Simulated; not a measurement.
The reference is ZrC in the rock salt structure (space group Fm-3m, No. 225; a = 4.709 Å; relaxed with 0.1 eV smearing). Axes: x, y, z lie along the cube axes.

Structures relaxed with PBE, spin-orbit coupling left out.

Base:

Simulated powder pattern, Cu Kα1, λ = 1.54056 Å (kinematic, ideal powder, no thermal factors, no anomalous dispersion; the 14 strongest lines at most, above 2 %, up to 2θ = 90°):

```tsv
2θ (°)	I/Imax (%)	hkl
32.92	100	(111)
38.19	79	(200)
55.12	52	(220)
65.71	42	(311)
69.04	17	(222)
81.74	8.1	(400)
```

The change: biaxial strain −1.00 %, plane normal [001], relaxed out of plane (Cartesian); in-plane vectors clamped, the third vector and the atoms free.

How do the reflections move or split?


Simulated powder pattern, Cu Kα1, λ = 1.54056 Å (kinematic, ideal powder, no thermal factors, no anomalous dispersion; the 14 strongest lines at most, above 2 %, up to 2θ = 90°):

```csv
2θ (°),I/Imax (%),hkl
33.10,100,(111)
38.01,27,(002)
38.59,52,(200)
55.29,35,(202)
55.73,17,(220)
65.57,14,(113)
66.36,28,(311)
69.45,17,(222)
81.28,2.8,(004)
82.74,5.4,(400)
```

The indices refer to the base's conventional cell; one index is shown for lines that coincide. The space group is now I4/mmm (No. 139).

Whether these cells are dynamically stable was not tested. All final runs are without spin polarisation.
